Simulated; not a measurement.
Defect migration in K2GeF6 (P-3m1): F vacancy, charge state +1. The step: one F atom jumps into the vacancy from a nearby F site (strongly reconstructed ends); the atom moves 2.93 Å along (0.13, 0.28, 0.54) of the unit cell; at the start one F stands off the lattice site; at the end one F stands off the lattice site; the moving atom starts with neighbours Ge at 1.84 Å and ends with Ge at 1.84 Å. DFT values are from the program (plane-wave PAW, 420 eV unless said) in a cell of 72 host sites, spin-restricted, static, with no finite-size correction. The charge state is imposed; whether it is stable for some Fermi level was not computed. Forms of the defect that were not tried may lie lower. For the PBE band: the saddle point's order was not checked.

```tsv
Level	Forward barrier (eV)	Cost of the band or of the saddle's single point
PBE, the Γ point alone, band relaxed	0.23	very roughly 50 core-minutes
PBE, a 2×2×2 k-point mesh shifted by half a step along c, same geometries	0.23	very roughly 5 core-minutes
HSE06, Γ point alone, same geometries	[?]	about 9 core-minutes (a rough figure)
```

**Question.** Complete the blanks.

**Answer.** 
- HSE06, Γ point alone, same geometries, Forward barrier (eV): 0.17

The program is a code for electronic structure.
